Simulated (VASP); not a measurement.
**CaO: stress against strain**

CaO (rock salt, Fm-3m, 13.140 Å³/atom and stress up to 0.13 GPa in the relaxed cell, cube axes along x, y and z) under a strain ε along a cube axis (axis z), the other axes held. LDA in VASP (plane waves, PAW), 600 eV, 12×12×12 Γ-centred mesh, Gaussian smearing 0.05 eV; ions are relaxed, or left where forces stay under 0.02 eV/Å, within the symmetry of each cell. Against the start cell, which lies near the measured one, the relaxed cell differs by -5.5 % in volume; the values below rest on it. Stress is positive for a compressed cell.

Here s stands for strain and y for stress zz.

| strain (%) | stress zz (GPa) |
|---|---|
| -1.50 | 4.18 |
| -1.00 | 2.65 |
| -0.50 | 1.22 |
| 0.00 | -0.13 |
| 0.50 | -1.39 |
| 1.00 | -2.58 |
| 1.50 | -3.68 |
| 3.00 | ? |

Fit y of the 7 rows that show it with a straight line. Means: s 0, y 0.039. About the means, the sum of products is -18.325 and the sum of squares of s is 7.0000; the slope is their ratio. Least squares gives y = 0.039 - 2.6179·s. Residuals (row less fit): 0.214, -0.007, -0.128, -0.169, -0.120, -0.001, 0.208; standard error 0.172 (degrees of freedom: 5). The slope gives the elastic constant C11 = 262 ± 7 GPa (± standard error of the fit, which holds the terms cut off).

Problem. Predict the withheld y at s = 3.00 from the fit, and compare with the calculation.

Solution. y = 0.039 - 2.6179 × 3.0 = -7.815 GPa. The calculation gives -6.59 GPa, 1.225 GPa above the prediction (11.4 % of the range of y in the table). The row lies outside the fitted rows, so this is an extrapolation. From the scatter of the fitted rows alone, a prediction at this place has a standard error of 0.269 GPa, so the miss is 4.6 times that.

A polynomial of degree 2 through the 12 other runs of the series gives -6.49 there, so most of the miss is curvature that the fit leaves out. Rows are the converged runs of the series near zero and its far end, less any whose ions stayed unrelaxed beside relaxed ones; series whose fitted rows scatter by over a few per cent of the range, as at a crossing or softening among them, aren't shown in this form. Most that stay on the fit to the last digits aren't either.
